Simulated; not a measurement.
Consider TaC in the rock salt structure (space group Fm-3m, No. 225; a = 4.462 Å). Axes: x, y, z lie along the cube axes.

The values are results of Kohn–Sham DFT with the r2SCAN functional, run with PAW and 500 eV plane waves, spin-orbit coupling left out, not measurements.

Before the change:

The pressure is 0.0 GPa and the shortest interatomic distance is 2.231 Å.

Now apply this change: uniaxial strain ε_yy = −0.30 %, all other strain components held at zero; the atoms relax in the strained cell.

Q: What does the calculation give for the energy relative to the base after the change?

A: The energy stays essentially unchanged.

Q: Predict the new pressure.

A: The pressure (mean of the normal stresses, compression positive) goes from zero to 1.0 GPa.

Q: What happens to the shortest interatomic distance?

A: The shortest interatomic distance falls by 0.007 Å to 2.224 Å.

Without a gap, meshes like the base's 18×18×18 leave anisotropic stresses uncertain by several tenths of a GPa, and small strain energies with them. No phonon test of stability was made. All final runs are without spin polarisation. An odd electron count without spin: TaC.
